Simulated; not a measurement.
Starting structure for a constructed model of the (100) surface of fcc Ir, a pseudomorphic layer of Al in the host's stacking (bottom of the slab: a bare face, its two planes held).

```yaml
crystal:
  lattice:
    - [2.73720, 0.00000, 0.00000]
    - [0.00000, 2.73720, 0.00000]
    - [0.00000, 0.00000, 28.00000]
  atoms:
    - { symbol: Ir, position: [0.50000, 0.50000, 0.29256] }
    - { symbol: Ir, position: [0.00000, 0.00000, 0.36168] }
    - { symbol: Ir, position: [0.50000, 0.50000, 0.43080] }
    - { symbol: Ir, position: [0.00000, 0.00000, 0.49993] }
    - { symbol: Ir, position: [0.50000, 0.50000, 0.56905] }
    - { symbol: Ir, position: [0.00000, 0.00000, 0.63818] }
    - { symbol: Al, position: [0.50000, 0.50000, 0.70744] }
```

Method: PBE (plane waves to 420 eV, PAW).

Model: 7-atom slab, 11.6 Å thick at the start, 14x14x1 mesh, Fermi-Dirac 0.1 eV, dipole correction, 2 atoms held, the rest relaxed; held to the start's symmetry, so lower structures may exist; no spin, no spin-orbit, no U. Held atoms (counted from 1): 1, 2.

Task: Which atoms move most when this structure relaxes, how far, and what energy is gained?

Result: the energy falls by 0.055 eV. It is one candidate, not shown to be the stable structure of the face. Moves over a fifth of the largest (Å, atoms counted from 1):

| atom | Δx | Δy | Δz |
|---|---|---|---|
| Al7 | 0.00 | 0.00 | -0.16 |

Path of the relaxation:

```
step  E − E_final (eV)  largest force component (eV/Å)
----  ----------------  ------------------------------
1                0.055                           0.599
2                0.017                           0.518
3                0.001                           0.141
4                0.000                           0.011
5                0.000                           0.011
```
